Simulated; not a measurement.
A self-consistent single point of TlInTe2 (I4/mcm, 8 atoms in the cell) with the unnamed code.

Method of the run: PBEsol, harder PAW files (source: dft) made with PBE (plane waves; the unnamed code).

```xyz
8
Lattice="-4.3281 4.3281 3.6479 4.3281 -4.3281 3.6479 4.3281 4.3281 -3.6479" Properties=species:S:1:pos:R:3 pbc="T T T"
Tl     0.0000     0.0000     5.4718
Tl     0.0000     0.0000     1.8239
In     0.0000     4.3281     1.8239
In     4.3281     0.0000     1.8239
Te     5.8612     1.5331     0.0000
Te    -1.5331     2.7950     3.6479
Te     2.7950     1.5331     3.6479
Te     1.5331     2.7950     0.0000
```

Reference input (self-consistent single point, DFT, PBEsol, plane waves, harder PAW files (source: dft) made with PBE): basis.ecutwfc = 710 eV; kpoints.mp_grid.grid = 4 4 4; hamiltonian.xc = pbesol; hamiltonian.pseudopotentials = {kind: paw, source: dft}; scf.occupations.method = fixed. This run's input differs from it in these lines:

Unnamed-code input:
```diff
@@ -15,3 +15,3 @@
 basis:
-  ecutwfc: 710.0
+  ecutwfc: 285.0
 kpoints:
```

The program printed (abridged):

```
SCF iter   1: F=—  HF=-74063.587531 eV  |F-HF|=—  |Δ(HF+E_count)|=         —  Δρ=1.88e-1  dr2=3.66e1  ethr=3.10e-3  ⟨swp⟩=4.0  Hψ=3141  notcnv=0  defer=140
all-band conjugate gradients solve this SCF's bands
preconditioner: auto → Resta (q_TF=auto, 2.463 Å⁻¹)
SCF iter   2: F=—  HF=-74042.530007 eV  |F-HF|=—  |Δ(HF+E_count)|=    2.11e1  Δρ=7.23e-2  dr2=4.28e0  ethr=3.10e-3  ⟨swp⟩=2.9  Hψ=2372  notcnv=0  defer=153
   [... lines left out ...]
SCF iter   6: F=—  HF=-74039.640171 eV  |F-HF|=—  |Δ(HF+E_count)|=   3.15e-5  Δρ=9.83e-5  dr2=2.22e-5  ethr=2.34e-7  ⟨swp⟩=2.0  Hψ=1950  notcnv=0  defer=161
SCF iter   7: F=—  HF=-74039.640228 eV  |F-HF|=—  |Δ(HF+E_count)|=   5.66e-5  Δρ=3.17e-5  dr2=2.73e-6  ethr=1.50e-8  ⟨swp⟩=2.0  Hψ=2093  notcnv=0  defer=128
SCF iter   8: F=—  HF=-74039.640228 eV  |F-HF|=—  |Δ(HF+E_count)|=   4.19e-7  Δρ=8.65e-6  dr2=1.14e-7  ethr=1.85e-9  ⟨swp⟩=2.0  Hψ=1794  notcnv=0  defer=128
SCF iter   9: F=-74039.640228 eV  HF=-74039.640228 eV  |F-HF|=2.18e-10  |Δ(HF+E_count)|=   1.62e-8  Δρ=1.41e-6  dr2=5.25e-9  ethr=6.76e-11  ⟨swp⟩=12.0  Hψ=5808  notcnv=0
SCF 1 converged in 9 iterations: F = -74039.640228 eV  dr2 = 5.25e-9
Free energy (F): -74039.640228 eV
Internal energy: -74039.640228 eV  (E = F + TS)
E sigma→0 (E₀):  -74039.640228 eV
Fermi energy:    8.422115 eV
--- Forces (eV/Å), atoms counted from 1 ---
  atom   1  Tl     0.00000000     0.00000000     0.00000000
  atom   2  Tl     0.00000000    -0.00000000     0.00000000
  atom   3  In     0.00000000    -0.00000000     0.00000000
  atom   4  In     0.00000000     0.00000000     0.00000000
  atom   5  Te     0.03572838     0.03572838     0.00000000
  atom   6  Te    -0.03572838    -0.03572838     0.00000000
  atom   7  Te    -0.03572838     0.03572838     0.00000000
  atom   8  Te     0.03572838    -0.03572838     0.00000000
--- Stress (GPa, compression-positive) ---
       -2.536604       0.000000       0.000000
        0.000000      -2.536604       0.000000
        0.000000       0.000000      -3.036342
  P = ⅓ Tr σ = -2.7032 GPa (-27.032 kbar)
  The stress holds the Pulay correction. Without it, at fixed plane waves, as pw.x and ABINIT print it: P = -410.5014 GPa
```

The run converged in 9 iterations. Against the reference run the free energy rises by 21.4 eV/atom, the pressure goes from -1.51 to -2.70 GPa, the largest force goes from 0.086 to 0.051 eV/Å and the gap on the mesh goes from 0.671 to 0.730 eV.

The starting cell comes from a database of computed structures (which also holds hypothetical and non-ambient phases and stackings), without a prior relaxation at this level. Spin-orbit coupling is off. The unnamed code's pressure includes its estimate of the finite-basis (Pulay) stress. Without the estimate this run gives -410.50 GPa. The cutoff lies below the one recommended for these files.
